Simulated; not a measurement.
SiO2 (within 0.1 Å of C222₁, No. 20, 12 atoms in the cell; start mp-972808; a measured phase of this formula has another space group) was calculated with LDA (PAW).

Run with plane-wave cutoff 520 eV, 8×4×8 k mesh (along the axes of the cell as run), Fermi–Dirac smearing 0.01 eV, scalar-relativistic PAW data made under PBE.

Cell (relaxed at this level):

```yaml
crystal:
  lattice:
    - [4.89547, 0.00000, -0.04802]
    - [0.00000, 8.13252, 0.00000]
    - [-2.40391, 0.00000, 4.42494]
  atoms:
    - { symbol: Si, position: [0.56635, 0.93805, 0.32767] }
    - { symbol: Si, position: [0.43365, 0.43805, 0.67233] }
    - { symbol: Si, position: [0.76117, 0.56365, 0.32737] }
    - { symbol: Si, position: [0.23883, 0.06365, 0.67263] }
    - { symbol: O, position: [0.43164, 0.94863, 0.56158] }
    - { symbol: O, position: [0.56836, 0.44863, 0.43842] }
    - { symbol: O, position: [0.65388, 0.75085, 0.30779] }
    - { symbol: O, position: [0.34612, 0.25085, 0.69221] }
    - { symbol: O, position: [0.12973, 0.55301, 0.56119] }
    - { symbol: O, position: [0.87027, 0.05301, 0.43881] }
    - { symbol: O, position: [0.69886, 0.50092, 0.99979] }
    - { symbol: O, position: [0.30114, 0.00092, 0.00021] }
```

Task: Estimate the band gap that the calculation returns.

Result: 
- band gap = 5.56 eV (on the SCF k mesh)

A start named mp-… is a Materials Project structure, which need not be a measured phase.
